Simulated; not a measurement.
CdSe in the zinc blende type, held in plane at the (111) lattices named and relaxed along the normal. Left out are strains over 5 % and unequal in-plane strains.

Levels used, each named beside its values: PBE (plane waves to 420 eV, PAW); r2SCAN (plane waves to 500 eV, PAW); PBE with spin-orbit coupling (plane waves to 420 eV, PAW); HSE06 (plane waves to 420 eV, PAW); HSE06 with spin-orbit coupling (plane waves to 420 eV, PAW). Geometries and values that name no level are of the first. Values not marked SOC have no spin–orbit coupling. HSE06 ran on meshes of its own (6×6×2); its edges and gaps are taken over the mesh and over extra points off it, mostly where PBE has its edges.

| in-plane lattice of | in-plane strain (%) | strain along the normal (%) |
|---|---|---|
| CdS | -4.350 | 3.69 |
| InP | -3.810 | withheld |
| HgS | -3.300 | 2.78 |
| MgSe | -3.240 | 2.73 |
| ZnTe | -0.2600 | 0.21 |
| HgSe | 1.040 | -0.85 |

### Question
Fit y = a + b x to the rows shown by least squares, with x the second column and y the third, and predict the withheld row.

### Answer
The fit gives a = 0.009 and b = -0.842, with a root-mean-square miss of 0.014 on the rows shown. At x = -3.810 it predicts 3.22; the run gives 3.19, a miss of +0.03. That run stopped with about 0.02 GPa of compression left along the normal, so its strain is slightly low, and the miss is no sign of a departure from the line.
